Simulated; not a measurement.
Data:

Host crystal: alpha quartz, with a band gap (PBE, scalar-relativistic without spin-orbit coupling).

End structure of H2 on the (0001) surface of alpha quartz (every outer O closed by H; a constructed slab, bottom: O), one in a cell of 22 Å², started at the site 'top H':

```
CELL_PARAMETERS angstrom
      5.02113     0.00000     0.00000
     -2.51056     4.34842     0.00000
      0.00000     0.00000    30.50000
ATOMIC_POSITIONS crystal
  O  0.61978 0.80781 0.34787
  O  0.35598 0.17901 0.35243
  Si 0.46640 0.49762 0.37938
  O  0.14321 0.45364 0.39834
  O  0.70545 0.56648 0.41985
  Si 0.98202 0.52325 0.43960
  O  0.23799 0.83134 0.46449
  O  0.83354 0.24073 0.47464
  Si 0.51878 0.99529 0.49939
  O  0.59642 0.74993 0.52260
  O  0.40980 0.15892 0.53567
  Si 0.46111 0.47292 0.55851
  O  0.14002 0.43307 0.57711
  O  0.69384 0.55204 0.59976
  Si 0.97385 0.50563 0.61773
  O  0.18781 0.82331 0.64438
  O  0.81476 0.19456 0.64906
  H  0.84452 0.91680 0.34590
  H  0.47675 0.07390 0.34935
  H  0.41461 0.93065 0.64661
  H  0.93198 0.08769 0.65187
  H  0.89688 0.92288 0.73898
  H  0.97889 0.85714 0.72628
```

Slab: 23 atoms, 9.4 Å thick at the start with caps and adatoms under the adsorbate (thin: gaps and levels are the slab's own); k 5x5x1, smearing 0.01 eV, dipole-corrected; 10 atoms held, the rest relaxed; no symmetry held; no spin, no spin-orbit, no U. At the end no host atom lies within bonding distance. In D3-corrected PBE this state lies 0.03 eV over the lowest of the starts that converged ('top H #2').

A negative adsorption energy means that the adsorbate is more stable on the surface than in its reference.

What is the computed gap of the slab on its k-mesh (PBE with D3(BJ) dispersion)?

5.58 eV

Predict the change of the step from the bottom to the top vacuum level, against the clean slab from PBE with D3(BJ) dispersion.

-0.022 eV

What is the computed highest filled level below the top vacuum level (PBE with D3(BJ) dispersion)?

7.92 eV

What adsorption energy against H2(g) does PBE with D3(BJ) dispersion give?

-0.055 eV
